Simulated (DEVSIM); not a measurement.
System: CdTe p-i-n diode, at 300 K.

| layer (left to right) | material | thickness (μm) | Nd (cm⁻³) | Na (cm⁻³) | τn (s) | τp (s) |
|---|---|---|---|---|---|---|
| 1 | CdTe | 0.640 | - | 3.3e17 | 2.2e-9 | 2.2e-9 |
| 2 | CdTe | 33.0 | 2.7e11 | - | 2.2e-9 | 2.2e-9 |
| 3 | CdTe | 4.60 | 1.1e17 | - | 2.2e-9 | 2.2e-9 |

Left contact: ohmic. Right contact: ohmic. Voltage is applied to the left contact. Recombination: SRH at mid-gap, radiative. Mobility is constant in doping.

This is a model device: material constants are rounded textbook-type values typed into the input, and sizes, dopings and lifetimes were drawn at random. Values at 300 K.

```csv
parameter,CdTe
gap (eV),1.5
affinity (eV),4.28
permittivity,10.2
Nc (cm⁻³),8e17
Nv (cm⁻³),1.8e19
μn (cm²/Vs),1000
μp (cm²/Vs),80
B (cm³/s),1e-10
```

Simulated with DEVSIM: 1D drift-diffusion, Boltzmann statistics, complete ionisation; no tunnelling, impact ionisation, image-force lowering or self-heating.

Q: Give the dark forward current.

A: 
```json
[
 {"V (V)": "0.05", "J (A/cm²)": "8.1e-9"},
 {"V (V)": "0.15", "J (A/cm²)": "7.6e-8"},
 {"V (V)": "0.25", "J (A/cm²)": "5.3e-7"},
 {"V (V)": "0.35", "J (A/cm²)": "3.6e-6"},
 {"V (V)": "0.45", "J (A/cm²)": "2.2e-5"},
 {"V (V)": "0.55", "J (A/cm²)": "0.00013"},
 {"V (V)": "0.65", "J (A/cm²)": "0.00060"},
 {"V (V)": "0.75", "J (A/cm²)": "0.0020"},
 {"V (V)": "0.85", "J (A/cm²)": "0.0045"},
 {"V (V)": "0.95", "J (A/cm²)": "0.0081"},
 {"V (V)": "1.05", "J (A/cm²)": "0.013"},
 {"V (V)": "1.15", "J (A/cm²)": "0.018"},
 {"V (V)": "1.25", "J (A/cm²)": "0.025"},
 {"V (V)": "1.35", "J (A/cm²)": "0.032"},
 {"V (V)": "1.45", "J (A/cm²)": "0.040"},
 {"V (V)": "1.55", "J (A/cm²)": "0.049"},
 {"V (V)": "1.65", "J (A/cm²)": "0.059"},
 {"V (V)": "1.75", "J (A/cm²)": "0.071"},
 {"V (V)": "1.85", "J (A/cm²)": "0.083"},
 {"V (V)": "1.95", "J (A/cm²)": "0.096"}
]
```
